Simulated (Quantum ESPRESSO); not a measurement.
Quantum ESPRESSO run on BaS4O13 (C2/c, 36 atoms in the cell): self-consistent single point

Method: PBEsol, GBRV 1.5 ultrasoft (PBESOL) pseudopotentials (plane waves; Quantum ESPRESSO).

The input file:

```fortran
&control
  calculation = 'scf',
  prefix = 'scf',
  outdir = './tmp/',
  pseudo_dir = './',
  tprnfor = .true.,
  tstress = .true.,
/
&system
  ibrav = 0,
  nat = 36,
  ntyp = 3,
  ecutwfc = 40,
  ecutrho = 200,
  occupations = 'smearing',
  smearing = 'gauss',
  degauss = 0.00147,
/
&electrons
  conv_thr = 1.0e-11,
  mixing_beta = 0.7,
/
ATOMIC_SPECIES
Ba   137.3270  ba_pbesol_v1.uspp.F.UPF
S     32.0600  s_pbesol_v1.4.uspp.F.UPF
O     15.9990  o_pbesol_v1.2.uspp.F.UPF
ATOMIC_POSITIONS angstrom
Ba    3.6267497500    3.5863118830    7.1057355000
Ba    4.3040432500   -3.5863118830    2.3685785000
S     2.9124161720   -2.0379434726    5.8478308302
S     5.0183768280    2.0379434726    3.6264831698
S     4.3410833280   -2.0379434726    8.3636401698
S     3.5897096720    2.0379434726    1.1106738302
S     1.4776699716    0.5376213458    5.4618472779
S     6.4531230284   -0.5376213458    4.0124667221
S     5.7758295284    0.5376213458    8.7496237221
S     2.1549634716   -0.5376213458    0.7246902779
O     1.7409965955   -2.6690538924    6.3405899014
O     6.1897964045    2.6690538924    3.1337240986
O     5.5125029045   -2.6690538924    7.8708810986
O     2.4182900955    2.6690538924    1.6034329014
O     3.8822552205   -2.8255001656    5.1744913342
O     4.0485377795    2.8255001656    4.2998226658
O     3.3712442795   -2.8255001656    9.0369796658
O     4.5595487205    2.8255001656    0.4373343342
O     3.6267497500   -1.2938177798    7.1057355000
O     4.3040432500    1.2938177798    2.3685785000
O     2.6258393359   -0.8076745950    5.0083118667
O     5.3049536641    0.8076745950    4.4660021333
O     4.6276601641   -0.8076745950    9.2031591333
O     3.3031328359    0.8076745950    0.2711548667
O     2.2711903834    1.2482566488    6.4081417602
O     5.6596026166   -1.2482566488    3.0661722398
O     4.9823091166    1.2482566488    7.8033292398
O     2.9484838834   -1.2482566488    1.6709847602
O     1.3677511211    1.1041177980    4.1582764146
O     6.5630418789   -1.1041177980    5.3160375854
O     7.2403353789    1.1041177980    0.5788805854
O     0.6904576211   -1.1041177980    8.8954334146
O     0.3442271490   -0.1679253114    5.9637016904
O     7.5865658510    0.1679253114    3.5106123096
O     6.9092723510   -0.1679253114    8.2477693096
O     1.0215206490    0.1679253114    1.2265446904
K_POINTS automatic
2 2 2  0 0 0
CELL_PARAMETERS angstrom
   4.6426900000    -5.9170300000     0.0000000000
   4.6426900000     5.9170300000     0.0000000000
  -1.3545870000     0.0000000000     9.4743140000
```

The program printed (abridged):

```
     Message from routine setup:
     using ibrav=0 with symmetry is DISCOURAGED, use correct ibrav instead
     G-vector sticks info
     --------------------
     sticks:   dense  smooth     PW     G-vecs:    dense   smooth      PW
     Sum        3117    2503    715               167813   120067   18249

     bravais-lattice index     =            0
     lattice parameter (alat)  =      14.2127  a.u.
     unit-cell volume          =    3512.7547 (a.u.)^3
     number of atoms/cell      =           36
     number of atomic types    =            3
     number of electrons       =       224.00
     number of Kohn-Sham states=          134
     kinetic-energy cutoff     =      40.0000  Ry
     charge density cutoff     =     200.0000  Ry
     scf convergence threshold =      1.0E-11
     mixing beta               =       0.7000
     number of iterations used =            8  plain     mixing
     Exchange-correlation= SLA  PW   PSX  PSC
                           (   1   4  10   8   0   0   0)

     crystal axes: (cart. coord. in units of alat)
               a(1) = (   0.617295  -0.786732   0.000000 )
               a(2) = (   0.617295   0.786732   0.000000 )
               a(3) = (  -0.180107   0.000000   1.259711 )

     reciprocal axes: (cart. coord. in units 2 pi/alat)
               b(1) = (  0.809986 -0.635541  0.115807 )
               b(2) = (  0.809986  0.635541  0.115807 )
               b(3) = ( -0.000000  0.000000  0.793833 )

     ./ba_pbesol_v1.uspp.F.UPF
     Pseudo is Ultrasoft + core correction, Zval = 10.0
     Using radial grid of  907 points,  7 beta functions with:
     Q(r) pseudized with  6 coefficients,  rinner =    1.700   1.700   1.700
                                                       1.700   1.700   1.700
                                                       1.700

     ./s_pbesol_v1.4.uspp.F.UPF
     Pseudo is Ultrasoft + core correction, Zval =  6.0
   [... lines left out ...]
        33        O      tau(  33) = (   0.0457686  -0.0223275   0.7929374  )
        34        O      tau(  34) = (   1.0087144   0.0223275   0.4667731  )
        35        O      tau(  35) = (   0.9186610  -0.0223275   1.0966284  )
        36        O      tau(  36) = (   0.1358220   0.0223275   0.1630821  )

     number of k points=     6  Gaussian smearing, width (Ry)=  0.0015
                       cart. coord. in units 2pi/alat
        k(    1) = (   0.0000000   0.0000000   0.0000000), wk =   0.2500000
        k(    2) = (   0.0000000   0.0000000  -0.3969166), wk =   0.2500000
        k(    3) = (  -0.4049928  -0.3177703  -0.0579037), wk =   0.5000000
        k(    4) = (  -0.4049928  -0.3177703  -0.4548203), wk =   0.5000000
        k(    5) = (  -0.8099857   0.0000000  -0.1158074), wk =   0.2500000
        k(    6) = (  -0.8099857   0.0000000  -0.5127240), wk =   0.2500000

     Dense  grid:   167813 G-vectors     FFT dimensions: (  64,  64,  90)

     Smooth grid:   120067 G-vectors     FFT dimensions: (  60,  60,  80)

     Initial potential from superposition of free atoms

     starting charge     223.9720, renormalised to     224.0000

     negative rho (up, down):  1.938E-01 0.000E+00
     Self-consistent Calculation

     iteration #  1     ecut=    40.00 Ry     beta= 0.70
     Davidson diagonalization with overlap
     ethr =  1.00E-02,  avg # of iterations =  3.0

     negative rho (up, down):  1.869E-01 0.000E+00

     total energy              =   -1165.63524954 Ry
     estimated scf accuracy    <       9.82384646 Ry

     iteration #  2     ecut=    40.00 Ry     beta= 0.70
     Davidson diagonalization with overlap
     ethr =  4.39E-03,  avg # of iterations =  3.0

     negative rho (up, down):  1.856E-01 0.000E+00

     total energy              =   -1168.16279569 Ry
     estimated scf accuracy    <      14.23706204 Ry

     iteration #  3     ecut=    40.00 Ry     beta= 0.70
     Davidson diagonalization with overlap
     ethr =  4.39E-03,  avg # of iterations =  2.0

     negative rho (up, down):  1.846E-01 0.000E+00

     total energy              =   -1170.52349870 Ry
     estimated scf accuracy    <       0.48758758 Ry

   [... 12 blocks of this kind left out ...]

     iteration # 16     ecut=    40.00 Ry     beta= 0.70
     Davidson diagonalization with overlap
     ethr =  1.99E-13,  avg # of iterations =  2.0

     negative rho (up, down):  1.827E-01 0.000E+00

     total energy              =   -1170.72875906 Ry
     estimated scf accuracy    <          2.9E-10 Ry

     iteration # 17     ecut=    40.00 Ry     beta= 0.70
     Davidson diagonalization with overlap
     ethr =  1.31E-13,  avg # of iterations =  2.0

     negative rho (up, down):  1.827E-01 0.000E+00
     End of self-consistent calculation

          k = 0.0000 0.0000 0.0000 ( 14999 PWs)   bands (ev):

   -21.9349 -21.9133 -21.4448 -21.4156 -20.7712 -20.7120 -20.0743 -20.0684
   -19.9308 -19.9249 -17.2550 -17.2239 -16.9817 -16.9647 -16.9586 -16.9474
   -16.9036 -16.8869 -16.8282 -16.8202 -16.3724 -16.3709 -16.3698 -16.3433
   -16.3309 -16.3255 -16.3247 -16.3153  -9.3236  -9.2309  -7.6708  -7.6296
    -7.5793  -7.3880  -7.2769  -7.2719  -7.2451  -7.2239  -6.8842  -6.6838
    -5.3288  -5.0186  -4.5543  -4.4543  -4.4165  -4.3580  -3.9317  -3.8272
    -3.5167  -3.4851  -3.4810  -3.3828  -3.0792  -2.8586  -2.8161  -2.7374
    -2.6592  -2.6589  -2.5764  -2.5698  -2.5547  -2.5466  -2.2839  -2.1557
    -2.1504  -2.1503  -1.4490  -1.2853  -1.2581  -1.2493  -0.7288  -0.7126
    -0.6842  -0.6209  -0.5717  -0.3891  -0.3296  -0.0943  -0.0240   0.0085
     0.1006   0.1547   0.1701   0.1730   0.1989   0.2715   0.3523   0.4319
     0.5138   0.6707   0.7641   0.8112   0.8976   0.9326   1.0468   1.0732
     1.1278   1.2333   1.2356   1.3792   1.4070   1.4556   1.4754   1.4849
     1.5488   1.6957   1.8026   1.8069   2.2340   2.3423   2.4763   2.4933
     7.6728   8.0623   8.3306   8.3943   8.5451   8.8164   9.2242   9.6574
     9.7268   9.7599   9.9212   9.9972  10.1149  10.1995  10.2172  10.4208
    10.6900  10.7690  10.8093  10.8373  10.9075  11.0248

          k = 0.0000 0.0000-0.3969 ( 15034 PWs)   bands (ev):

   -21.9225 -21.9225 -21.4353 -21.4353 -20.7365 -20.7365 -20.0732 -20.0732
   -19.9275 -19.9275 -17.2408 -17.2408 -16.9761 -16.9761 -16.9493 -16.9493
   -16.8905 -16.8905 -16.8292 -16.8292 -16.3679 -16.3679 -16.3512 -16.3512
   -16.3444 -16.3444 -16.3125 -16.3125  -9.2738  -9.2738  -7.7085  -7.7085
    -7.3815  -7.3815  -7.2879  -7.2879  -7.2312  -7.2312  -6.8639  -6.8639
    -5.0341  -5.0341  -4.5390  -4.5390  -4.4275  -4.4275  -3.9155  -3.9155
    -3.5788  -3.5788  -3.4480  -3.4480  -2.8827  -2.8827  -2.7540  -2.7540
    -2.6433  -2.6433  -2.5971  -2.5971  -2.5097  -2.5097  -2.2758  -2.2758
    -2.1165  -2.1165  -1.3940  -1.3940  -1.2449  -1.2449  -0.7950  -0.7950
   [... lines left out ...]
     the Fermi energy is     2.9312 ev
!    total energy              =   -1170.72875906 Ry
   [... lines left out ...]

     negative rho (up, down):  1.827E-01 0.000E+00

     Forces acting on atoms (cartesian axes, Ry/au):

     atom    1 type  1   force =     0.00000000    0.00180494    0.00000000
     atom    2 type  1   force =     0.00000000   -0.00180494    0.00000000
     atom    3 type  2   force =     0.00332888    0.02071504    0.00897719
     atom    4 type  2   force =    -0.00332888   -0.02071504   -0.00897719
     atom    5 type  2   force =    -0.00332888    0.02071504   -0.00897719
     atom    6 type  2   force =     0.00332888   -0.02071504    0.00897719
   [... 25 lines left out ...]
     atom   32 type  3   force =    -0.00538806   -0.01741226   -0.03834446
     atom   33 type  3   force =    -0.03241353   -0.02090336    0.01490155
     atom   34 type  3   force =     0.03241353    0.02090336   -0.01490155
     atom   35 type  3   force =     0.03241353   -0.02090336   -0.01490155
     atom   36 type  3   force =    -0.03241353    0.02090336    0.01490155

     Total force =     0.201625     Total SCF correction =     0.000009

     negative rho (up, down):  1.827E-01 0.000E+00
          total   stress  (Ry/bohr**3)                   (kbar)     P=       37.98
   0.00028622   0.00000000  -0.00004186           42.10        0.00       -6.16
   0.00000000   0.00020929   0.00000000            0.00       30.79        0.00
  -0.00004186   0.00000000   0.00027907           -6.16        0.00       41.05

   JOB DONE.
```

The run converged in 17 iterations.

The starting cell comes from a database of computed structures (which also holds hypothetical and non-ambient phases and stackings), without a prior relaxation at this level. Forces in this geometry exceed 1 eV/Å. The pressure of about 4 GPa holds for these unrelaxed atoms, whose strained bonds add to it, so it doesn't tell by itself how far the cell is from its equilibrium volume.

Cost on one core of a shared machine: roughly 20 min.
